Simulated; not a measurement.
TlBr: element substitutions

The parent structure is TlBr in the CsCl type structure (space group Pm-3m, No. 221).

```
TlBr
1.0
    4.05298     0.00000     0.00000
    0.00000     4.05298     0.00000
    0.00000     0.00000     4.05298
Tl Br
1 1
Direct
  0.00000   0.00000   0.00000
  0.50000   0.50000   0.50000
```

Each row replaces one element on all its sites; the cell is relaxed within the cubic CsCl type structure, where symmetry fixes the atoms' positions.

All numbers come from PBE (PAW; 420 eV plane waves; no spin-orbit coupling), earlier PAW set.

Candidates:
(a) Tl → Bi
(b) Br → As
(c) Tl → B

Base values:

Shortest interatomic distance: 3.510 Å

Question: Order them by shortest interatomic distance, highest first.

Answer: (a) Tl → Bi (3.354 Å), (b) Br → As (3.190 Å), (c) Tl → B (2.970 Å)

Whether these cells are dynamically stable was not tested. As relaxed here, BiBr, TlAs and BBr are hypothetical phases, not in the database extracts checked. All final runs are without spin polarisation.
